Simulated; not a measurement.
# Nearest metal–metal distance (Å)

A. Ti (hcp, P6₃/mmc)
B. TiC (rock salt, Fm-3m)
C. Ta (bcc, Im-3m)
D. TaC (rock salt, Fm-3m)
E. W (bcc, Im-3m)
F. WC (P-6m2)

Computed with an electronic-structure code (plane waves, PAW), the program's default PAW set. Each column's cells are at rest at that level. No structure search was made; lower ones may exist. Mean over the atoms of the rarer kind, with the range where they differ.

```json
[
 {"system": "A", "PBE": "2.881", "r2SCAN (own geometry)": "2.874"},
 {"system": "B", "PBE": "3.064", "r2SCAN (own geometry)": "3.060"},
 {"system": "C", "PBE": "2.876", "r2SCAN (own geometry)": "…"},
 {"system": "D", "PBE": "3.165", "r2SCAN (own geometry)": "…"},
 {"system": "E", "PBE": "2.757", "r2SCAN (own geometry)": "…"},
 {"system": "F", "PBE": "2.847", "r2SCAN (own geometry)": "…"}
]
```

Q: Complete the blanks.

A: 
- C, r2SCAN (own geometry): 2.863
- D, r2SCAN (own geometry): 3.155
- E, r2SCAN (own geometry): 2.744
- F, r2SCAN (own geometry): 2.836

The program is an electronic-structure code.
